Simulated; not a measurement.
## Si on the 1x1 (0001) surface of hcp Ru, one in a 1x1 cell, started at the site 'top Ru'

Method: PBE (plane waves to 420 eV, PAW).

Slab: 5 atoms, 6.3 Å thick at the start under the adsorbate (thin: gaps and levels are the slab's own); k 12x12x1, smearing 0.1 eV, dipole-corrected; 2 atoms held, the rest relaxed; symmetry of the start imposed; spin-polarised, no spin-orbit, no U, no dispersion correction. The starting moment vanished. At the end it is bonded to Ru. In PBE this state lies 0.59 eV over the lowest of the starts that converged ('hollow Ru-Ru-Ru over Ru at depth 2.1 Å').

The adsorption energy against bulk silicon, per atom, comes out as -3.4 kcal/mol and the work function of the top face comes out as 4.40 eV. The change of the work function is -0.59 eV. The change of the step from the bottom to the top vacuum level, against the clean slab comes out as -0.60 eV and the energy released by relaxation comes out as 0.12 eV. The height of the binding atom over the mean of the host atoms within 0.3 Å of the top one is 2.414 Å and the magnetic moment of the cell is 0.00 μB. The nearest host atom of the binding atom is Ru at 2.41 Å, the largest move of a host atom is 0.03 Å and the cost is about 2.3 core-minutes (a rough figure).

A negative adsorption energy means that the adsorbate is more stable on the surface than in its reference.
